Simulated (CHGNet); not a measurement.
# 1T (CdI2-type) PtTe2

The numbers are results of the machine-learned potential CHGNet-r²SCAN (trained on r²SCAN data), not measurements.

Cell (relaxed at this level):

PtTe₂ has the trigonal space group P-3m1 (No. 164), Pearson symbol hP3. Cell: a = 3.9844 Å, b = 3.9844 Å, c = 5.7534 Å, α = 90.00°, β = 90.00°, γ = 120.00°. Te on 2d has 3 Pt at 2.694 Å (trigonal pyramidal). Pt on 1a is coordinated by 6 Te at 2.694 Å (octahedral). (Neighbours: up to the widest gap in distance over summed covalent radii, below 1.35, at either atom; cation-cation and far metal-metal contacts left out.)

| Property | Value |
|---|---|
| lattice parameter a | 3.984 Å |
| lattice parameter c | 5.753 Å |

Measured, for comparison: lattice constant a 4.026 Å, lattice parameter c 5.221 Å (temperature not stated, not corrected to a static lattice; as tabulated in Pelayo et al. (2023), arXiv:2312.15371). Computed (rounded) less measured: lattice constant a -1.0 %, lattice parameter c +10.2 %. A static lattice is as a rule a little smaller and stiffer than an uncorrected measurement, which can account for part of this.

A machine-learned potential is trained on density-functional data: it inherits that level's misses and adds fitting errors of its own.

Note: the model gives imaginary modes for this phase (in the spectrum interpolated from a supercell); the model's c/a of 1.44 is far from the 1.30 of the starting cell; this model's volume lies 8 % above that of the starting cell (a measured, published or database cell).
